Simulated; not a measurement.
## VO2 under a change: x(Cr) = 0.5, 12 atoms, P-42_1m

Base system: VO2 in the rutile structure (space group P4_2/mnm, No. 136; a = 4.540 Å, c = 2.830 Å; ferromagnetic).

The other end (x = 1) is CrO₂ in the rutile structure (space group P4_2/mnm, No. 136; ferromagnetic): 9.41 Å³/atom, gap zero.

One thing is altered: a fraction x = 0.5 of the V sites is given to Cr, ordered in a cell of 12 atoms (starting symmetry P-42_1m) and fully relaxed.

Level of theory: r2SCAN, PAW, 500 eV (no SOC). Settings: 7×7×6 k-points, 0.05 eV Fermi–Dirac smearing, for the changed cell.

| quantity | base | changed | shift |
|---|---|---|---|
| volume per atom | 9.72 Å³ | 9.69 Å³ | -0.03 Å³ |
| density | 4.72 g/cm³ | 4.77 g/cm³ | +0.05 g/cm³ |
| shortest interatomic distance | 191.0 pm | 182.1 pm | -8.85 pm |
| band gap | zero | 0.29 eV | – |
| gap character (in this cell's own zone, which can be folded) | – | indirect, A–Z (62 % along) → Γ–Z (25 % along) | – |
| magnetic state | ferromagnetic | ferromagnetic | – |
| mixing energy (to 0.01 eV only: unlike meshes or grids) | – | -0.05 eV/atom | – |
| mean first-shell distances | – | V–O 1.879 Å (end compound 1.910 Å), Cr–O 1.947 Å (end compound 1.886 Å) | – |

Final structure:

```xyz
12
Lattice="4.5071 0.0000 0.0000 0.0000 4.5071 0.0000 0.0000 0.0000 5.7258" Properties=species:S:1:pos:R:3 pbc="T T T"
V      2.2535     0.0000     4.9771
Cr     2.2535     0.0000     2.1307
V      0.0000     2.2535     0.7487
Cr     0.0000     2.2535     3.5951
O      3.6220     1.3685     5.0731
O      3.6273     1.3737     2.0785
O      1.3685     0.8850     0.6527
O      1.3737     0.8798     3.6473
O      3.1386     3.6220     0.6527
O      3.1334     3.6273     3.6473
O      0.8850     3.1386     5.0731
O      0.8798     3.1334     2.0785
```

Cost of the whole job for the changed cell (relaxation, final SCF and bands): roughly 40 core-minutes.

These are small ordered cells, not random alloys; other orderings at the same x differ. Stability against distortions was not tested. No Hubbard U is applied and the magnetic state is the run's own (VCrO4 ferromagnetic; CrO2 ferromagnetic); small cells can't hold the antiferromagnetic order that many such compounds have, so gaps and moments can be off. The zero or small gap of VCrO4 can change with the level of theory. k-point labels follow each cell's own Brillouin zone.
